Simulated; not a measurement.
Consider this model of amorphous In$_{24}$O$_{39}$Ga$_{2}$.

```
CELL_PARAMETERS angstrom
      9.99629     0.06917    -0.11365
      0.06917     9.36835     0.40104
     -0.11365     0.40104     9.74440
ATOMIC_POSITIONS crystal
  In 0.27962 0.52478 0.08281
  In 0.56440 0.51777 0.29813
  In 0.92205 0.61786 0.10908
  In 0.05836 0.27864 0.33318
  In 0.91962 0.61822 0.46166
  In 0.99239 0.94821 0.29563
  In 0.80702 0.71905 0.76592
  In 0.10373 0.14598 0.70853
  In 0.36685 0.30946 0.83835
  In 0.61558 0.84087 0.47763
  In 0.68847 0.12662 0.19441
  In 0.64334 0.42967 0.00431
  In 0.73674 0.08902 0.84868
  In 0.32968 0.79589 0.26068
  In 0.29231 0.44374 0.48305
  In 0.67379 0.41903 0.63510
  In 0.59315 0.78162 0.05878
  In 0.99508 0.24676 0.00211
  In 0.39875 0.99167 0.77362
  In 0.82144 0.07310 0.52423
  In 0.44765 0.64455 0.75118
  In 0.08306 0.54439 0.75847
  In 0.10555 0.87994 0.94873
  In 0.41862 0.12131 0.42302
  O  0.33234 0.56470 0.29289
  O  0.99634 0.68858 0.89206
  O  0.83818 0.84783 0.43072
  O  0.87581 0.14354 0.29759
  O  0.17779 0.87088 0.38381
  O  0.04652 0.71216 0.60620
  O  0.85986 0.52824 0.66767
  O  0.98171 0.82645 0.13094
  O  0.05107 0.43184 0.12443
  O  0.28241 0.53435 0.85326
  O  0.07243 0.45445 0.45348
  O  0.34396 0.31254 0.05105
  O  0.42317 0.93295 0.55807
  O  0.54834 0.75624 0.29065
  O  0.75590 0.92911 0.70121
  O  0.54899 0.44275 0.80811
  O  0.97193 0.05917 0.87600
  O  0.25488 0.75411 0.06457
  O  0.77693 0.22584 0.66238
  O  0.50192 0.81245 0.86177
  O  0.62741 0.66672 0.62682
  O  0.52091 0.40166 0.48579
  O  0.78380 0.25742 0.99028
  O  0.50360 0.57799 0.08134
  O  0.60567 0.32672 0.19811
  O  0.29299 0.25094 0.64812
  O  0.10563 0.12824 0.16795
  O  0.27563 0.26732 0.35469
  O  0.19919 0.92019 0.72411
  O  0.31866 0.64506 0.57854
  O  0.52632 0.14854 0.82647
  O  0.62776 0.06669 0.40726
  O  0.80152 0.56070 0.29219
  O  0.74562 0.63490 0.97385
  O  0.69184 0.97338 0.05259
  O  0.02936 0.11555 0.51390
  O  0.08670 0.32954 0.82311
  O  0.39922 0.01764 0.22718
  O  0.25840 0.06244 0.93532
  Ga 0.20589 0.81214 0.56882
  Ga 0.28700 0.13141 0.11069
```

Methods: PBE, scalar-relativistic without spin-orbit coupling; r2SCAN, scalar-relativistic without spin-orbit coupling; HSE06, scalar-relativistic without spin-orbit coupling. Neutral PBE cell, which sets geometry, pressure and energy: sampling: a 2×2×2 Γ-centred mesh; Fermi-Dirac width 0.02 eV; no spin polarisation. Exact exchange is cut at the faces of this 9 Å cell, which leaves hybrid gaps a finite-size error.

It comes from a melt-quench run on a machine-learned potential (CHGNet), relaxed afterwards by DFT. O atoms were pushed apart during the dynamics, to hinder bonds among them. The hot cell started wider than the set density and was brought back towards it in steps. It is the lowest in DFT energy of 2 quenches. It is a model cell: composition and starting density were chosen by hand, and all elements were melted together. No dispersion term was used. The simulated quench is rapid and tends to freeze in more defects than a deposited or slowly cooled glass has. One small periodic cell is one sample of the glass; other quenches scatter about these values. The volume was held where the preparation left it and the shape relaxed.

### Question
Give the pressure, the energy against reference phases and the spacing of the highest filled and lowest empty levels.

### Answer

```yaml
Pressure on a 2×2×2 Γ-centred mesh: 0.19 GPa
Largest force and stress component on that mesh (the relaxation ran on the zone centre alone): 0.07 eV/Å and 0.2 GPa
Energy relative to bixbyite In2O3 + beta Ga2O3 (lowest mix at this level among the phases computed, not always the ambient ones): 0.161 eV/atom
Level gap on a 2×2×2 Γ-centred mesh (PBE): 0.44 eV
Level gap at the zone centre (PBE): 0.42 eV
Level gap at the zone centre (r2SCAN): 0.89 eV
Level gap at the zone centre (HSE06): 1.90 eV
Distance between the nearest levels spread over more than a fifth of the atoms or a third of the atoms of their main element (six at least) (PBE, zone centre): 0.74 eV
```

### Question
At PBE and the zone centre, how localised are the states just below and above the Fermi level (participation number: the atoms over which a state spreads)?

### Answer
The highest filled state is spread over 6.6 atoms' worth, largest on O55, with weights by element (charge in smoothed Voronoi cells) O 0.96, In 0.04, Ga 0.00. The lowest empty state is spread over 62.0 atoms' worth, largest on O57, with weights by element (charge in smoothed Voronoi cells) O 0.56, In 0.42, Ga 0.02.

At PBE the levels at the filled edge of the gap are localised (band-tail or defect states), and the nearest spread-out levels lie 0.7 eV apart at the zone centre.

Neighbours within In-In 3.12 Å, In-O 2.56 Å, In-Ga 2.90 Å, O-O 1.58 Å, O-Ga 2.26 Å, Ga-Ga 2.68 Å count as bonded. Two cations that share two anions don't count as bonded, nor two that share one unless they lie closer than In-In 3.04 Å, In-Ga 2.82 Å, Ga-Ga 2.61 Å.
